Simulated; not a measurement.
# Carrier properties of SiC under load (space group F-43m)

Consider the following.

```yaml
crystal:
  lattice:
    - [0.00000, 2.14848, 2.14848]
    - [2.14848, 0.00000, 2.14848]
    - [2.14848, 2.14848, 0.00000]
  atoms:
    - { symbol: Si, position: [0.25000, 0.25000, 0.25000] }
    - { symbol: C, position: [0.00000, 0.00000, 0.00000] }
```

Method: PBEsol with spin-orbit coupling, rigid bands (plane waves, PAW). Condition of this run: hydrostatic pressure 10 GPa (the target of the relaxation). Geometry: cell and atoms relaxed with PBEsol, then loaded as said.

- band gap = 1.20 eV
- electron conductivity mass (300 K, dilute) = 0.29 mₑ
- hole conductivity mass (300 K, dilute) = 0.70 mₑ
- effective density of states N_c (300 K) = 1.4e19 cm⁻³
- effective density of states N_v (300 K) = 1.5e20 cm⁻³
- density-of-states mass, electrons = 0.68 mₑ
- density-of-states mass, holes = 3.3 mₑ
- Seebeck coefficient, n-type 1e19 cm⁻³, 300 K = -247 μV/K
- best n-type power factor at 300 K for τ = 10 fs (best axis; densities from 1e16 to 1e21 cm⁻³ tried, whether or not they can be reached) = 7.6 μW/(cm·K²) at 3e19 cm⁻³
- Seebeck coefficient, p-type 1e19 cm⁻³, 300 K = 449 μV/K
- best p-type power factor at 300 K for τ = 10 fs (best axis; densities from 1e16 to 1e21 cm⁻³ tried, whether or not they can be reached) = 33 μW/(cm·K²) at 3e20 cm⁻³

Rigid bands; masses and Seebeck coefficients take one relaxation time τ for all states and one kind of carrier; polarons and phonon drag are left out.
